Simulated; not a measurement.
**Point defects in Li**

The reference is a 12-atom supercell of Li in the bcc (W type) structure (space group Im-3m, No. 229) at its relaxed geometry.

```xyz
12
Lattice="-3.4352 3.4352 3.4352 3.4352 -3.4352 3.4352 5.1528 5.1528 -1.7176" Properties=species:S:1:pos:R:3 pbc="T T T"
Li     0.0000     0.0000     0.0000
Li     1.7176    -1.7176     1.7176
Li    -1.7176     1.7176     1.7176
Li     0.0000     0.0000     3.4352
Li     1.7176     1.7176     1.7176
Li     3.4352     3.4352     0.0000
Li     3.4352     0.0000     3.4352
Li     5.1528     1.7176     1.7176
Li     0.0000     3.4352     3.4352
Li     1.7176     5.1528     1.7176
Li     1.7176     1.7176     5.1528
Li     3.4352     3.4352     3.4352
```

One neutral defect a cell, atoms relaxed at fixed cell.

Level of theory: PBE (plane waves to 420 eV, PAW, no spin-orbit coupling).

| change | pressure | largest displacement of a host atom from its site in the perfect cell |
|---|---|---|
| perfect supercell | 0.0 GPa | – |
| H interstitial (started 1.81 Å from the nearest host atom) | -0.4 GPa | 0.36 Å |
| Li interstitial (started 1.81 Å from the nearest host atom), unshaken start | 1.4 GPa | 1.13 Å |
| Na on a Li site | 0.9 GPa | 0.11 Å |
| Rb on a Li site, symmetric start | 2.7 GPa | 0.28 Å |
| Li interstitial (started 1.74 Å from the nearest host atom) | 1.4 GPa | ? |

Some entries are withheld; estimate them.


- Li interstitial (started 1.74 Å from the nearest host atom), largest displacement of a host atom from its site in the perfect cell: 1.02 Å

In so small a cell the defect repeats every few ångströms: this is an ordered compound, not a dilute defect. The Rb cell, with its symmetric start, kept its symmetry (C2/m) and may sit on a saddle. The Li interstitial with an unshaken start had no symmetry to keep in this cell (P1). The others started slightly shaken. All final runs are without spin polarisation.

The program is a quantum-chemistry and plane-wave code.
